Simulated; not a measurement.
Defect migration in zinc-blende GaN: interstitial H, charge state -1. The step: a concerted move, in which H travels most; the atom moves 1.21 Å along (0.24, -0.07, -0.07) of the unit cell; at the end the H atom holds a host N site and a host atom stands off its site; the moving atom starts with neighbours 3 Ga at 2.10; N at 1.05 Å and ends with Ga at 1.84; N at 1.02 Å. A PBE band (plane-wave PAW, one k-point at (0.250, 0.250, 0.250), 64 host sites, 27 SCF runs with any check of the saddle's order, static, no finite-size correction) gives a forward barrier of 0.036 eV. The saddle point's order was not checked, and it lies on a symmetry element of the cell, where a band can be held. The host's phase is taken as given; its stability against other phases was not computed. The charge state is imposed; whether it is stable for some Fermi level was not computed. Sites that were not tried may lie lower. The start lies 0.063 eV above the lowest site run (PBE).

Single points at the band's start and saddle point can refine it. Rough cost of one point, in units of the band's mean SCF on the same machine:

```csv
Level,Cost of one point
"PBE, a 2×2×2 k-point mesh shifted by half a step",about 3
"r2SCAN at 500 eV, one k-point at (0.250, 0.250, 0.250)",about 2
```

Q: Which of these move the barrier by more than 0.1 eV, and how far does each move it?

A: Not one does. PBE, a 2×2×2 k-point mesh shifted by half a step: 0.00 eV; r2SCAN at 500 eV, one k-point at (0.250, 0.250, 0.250): -0.01 eV. Each functional is compared with PBE at the same k-points.

The program is a first-principles code.
